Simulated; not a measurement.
```xyz
16
Lattice="0.0000 6.0710 6.0710 6.0898 -0.0033 6.0742 6.0898 6.0742 -0.0033" Properties=species:S:1:pos:R:3 pbc="T T T"
In     0.0021    -0.0028     0.0028
Ga     3.0451     3.0371    -0.0016
In     3.0335    -0.0016     3.0371
In     6.0918     3.0383     3.0327
In     0.0021     3.0327     3.0383
Ga     3.0451     6.0726     3.0338
In     3.0335     3.0338     6.0726
In     6.0918     6.0737     6.0682
As     1.5839     1.5800     1.4555
As     4.4544     4.5549     1.5161
As     4.5643     1.5161     4.5549
As     7.6737     4.4909     4.6155
As     1.5839     4.6155     4.4909
As     4.4544     7.5903     4.5516
As     4.5643     4.5516     7.5903
As     7.6737     7.5264     7.6510
```

The mixing enthalpy is taken against the end members in the zinc blende type, relaxed in the same cell and mesh.

All values below come from PBE (plane waves to 420 eV, PAW). Scalar-relativistic, without spin–orbit coupling; PBE gaps are too small against experiment. Its k-point mesh 4×4×4, Fermi–Dirac width 0.01 eV.

Q: Give the composition and order of this alloy cell, and its volume, bond lengths, mixing enthalpy and gap.

A: A 16-atom cell of (Ga,In)As started in the zinc blende structure, site fractions Ga 0.250, In 0.750, short-range order -0.11 in the first shell of the mixed sites (0 is random, a negative value favours unlike neighbours), space group Amm2 at the end, an ordered arrangement that its symmetry holds.
The volume per atom comes out as 28.09 Å³. The As–In bonds comes out as 2.663 Å on average, from 2.636 to 2.698 (24), the As–Ga bonds is 2.547 Å on average, from 2.526 to 2.568 (8) and the mixing enthalpy per site of the mixed sublattice comes out as 37 meV. The departure of the mean lattice parameter from Vegard's line comes out as under 0.15 %, inside the noise of the relaxations. The PBE gap over the mesh and listed points off it is closed or nearly so.
